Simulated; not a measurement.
cubic perovskite BaTiO3, (001) cell, strained to SrZrO3 (BaTiO3 held in this type, which need not be the stable form; untilted and non-polar, as the cell's symmetry holds it, where a distortion can lie lower; held in plane at the lattice of SrZrO3): strain +3.80 and +3.80 % in plane, -2.44 % along the normal after relaxing.

```xyz
5
Lattice="4.1721 0.0000 0.0000 0.0000 4.1721 0.0000 0.0000 0.0000 3.9211" Properties=species:S:1:pos:R:3 pbc="T T T"
Ba     0.0000     0.0000     0.0000
O      2.0860     2.0860     0.0000
Ti     2.0860     2.0860     1.9605
O      2.0860     0.0000     1.9605
O      0.0000     2.0860     1.9605
```

Levels used, each named beside its values: PBE (plane waves to 420 eV, PAW); HSE06 (plane waves to 420 eV, PAW). Geometries and values that name no level are of the first. Scalar-relativistic, without spin–orbit coupling; the runs are not spin-polarised; PBE gaps are too small against experiment. Its k-point mesh 8×8×8, Fermi–Dirac width 0.01 eV. HSE06 ran on meshes of its own (5×5×5); its edges and gaps are taken over the mesh and over extra points off it, mostly where PBE has its edges.

All levels ran on one geometry.

```json
[
 {"level": "PBE", "mesh": "8×8×8", "gap (eV)": "1.56", "valence edge over the mean potential (eV)": "4.21", "conduction edge (eV)": "5.77"},
 {"level": "HSE06", "mesh": "5×5×5", "gap (eV)": "2.93", "valence edge over the mean potential (eV)": "3.19", "conduction edge (eV)": "6.12"}
]
```
